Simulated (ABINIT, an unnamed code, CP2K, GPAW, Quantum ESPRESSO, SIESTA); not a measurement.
## Cl (P1, 4 atoms in the cell) computed with different codes at matched settings

Self-consistent single point, at a second geometry (lattice scaled by 0.98). First geometry:

```yaml
crystal:
  lattice:
    - [2.24000, -3.12000, 0.00000]
    - [2.24000, 3.12000, 0.00000]
    - [0.00000, 0.00000, 8.26000]
  atoms:
    - { symbol: Cl, position: [0.87731, 0.88016, 0.89943] }
    - { symbol: Cl, position: [0.62048, 0.61789, 0.39772] }
    - { symbol: Cl, position: [0.38146, 0.37820, 0.60284] }
    - { symbol: Cl, position: [0.12075, 0.12376, 0.10000] }
```

Shared settings, as the unnamed code writes them: kpoints.mp_grid.grid = 7 7 3; scf.occupations.method = fermi_dirac; scf.occupations.width = 0.02 eV. Potentials and cutoffs stand in the table.

```csv
code,model,ΔF from the first geometry (meV/atom),pressure (GPa),largest force (eV/Å),gap on the mesh (eV),cutoff
CP2K,"PBE, GPW, DZVP-MOLOPT-SR-GTH basis, GTH-PBE potentials (GTH_POTENTIALS)",26.1,3.64,1.619,2.681,grid 400 Ry
unnamed code,"PBE, PAW files",26.3,3.63,1.501,2.786,default
GPAW,"PBE, GPAW PAW datasets PBE (gpaw-data 1.0.1)",28.1,3.60,1.597,2.786,550 eV
SIESTA,"GGA PBE, numerical atomic orbitals TZP, PseudoDojo PBE standard norm-conserving potentials (rewritten from UPF to PSML)",20.4,3.16,2.267,2.796,grid 300 Ry
Quantum ESPRESSO,"PBE, PseudoDojo standard norm-conserving (PBE) pseudopotentials",25.8,3.56,1.476,2.768,60 Ry
ABINIT,"PBE, norm-conserving pseudopotentials (PseudoDojo nc-sr-05 PBE standard)",25.8,3.55,1.476,2.768,29 Ha
```

Size of the force on each atom (eV/Å): Sizes of forces hide their directions.

| code | Cl1 | Cl2 | Cl3 | Cl4 |
|---|---|---|---|---|
| CP2K | 1.615 | 1.124 | 1.120 | 1.619 |
| unnamed code | 1.498 | 1.018 | 1.015 | 1.501 |
| GPAW | 1.595 | 1.105 | 1.102 | 1.597 |
| SIESTA | 2.264 | 1.745 | 1.741 | 2.267 |
| Quantum ESPRESSO | 1.473 | 0.997 | 0.994 | 1.476 |
| ABINIT | 1.473 | 0.997 | 0.994 | 1.476 |

Gaps are read on the mesh.

The spread over the programs that give each value: ΔF from the first geometry within 7.7 meV/atom; pressure within 0.48 GPa; largest force within 0.791 eV/Å; gap on the mesh within 0.115 eV.

CP2K and SIESTA use small atom-centred bases, whose incompleteness enters pressures, forces and empty levels differently from a plane-wave cutoff. The unnamed code's pressure is given at a fixed set of plane waves, as the other plane-wave codes print theirs. In the force vectors, CP2K (by 0.130), GPAW (by 0.109) and SIESTA (by 0.779) lie more than 0.08 eV/Å from the median of the plane-wave programs.

The starting cell has typed, rounded lattice constants, without a prior relaxation at this level. Its atoms were displaced at random from the sites of space group no. 64. For this run, on top of that: lattice scaled by 0.98.

Keys are those of the unnamed code.
